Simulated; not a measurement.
The reference is CdSe in the wurtzite structure (space group P6_3mc, No. 186; a = 4.302 Å, c = 7.021 Å). Axes: x lies along a and z along c of the hexagonal cell.

All numbers come from PBEsol, PAW, 420 eV (scalar-relativistic without spin-orbit coupling).

For the base:

```
Quantity                        Result
-----------------------------  -------
Shortest interatomic distance  2.633 Å
```

Modification: a pure shear with ε_xz = ε_zx = 0.0033, atoms relaxed at fixed cell.

**Question.** What does the calculation give for the stress, energy relative to the base and shortest interatomic distance after the change?

**Answer.** The stress (xx, yy, zz, yz, xz, xy; compression positive) amounts to (0.00, 0.00, 0.00, 0.00, -0.09, 0.00) GPa; the energy is nearly the same; the shortest interatomic distance hardly moves (2.633 Å against 2.632 Å).

The cells carry an imposed strain or load. No phonon test of stability was made.
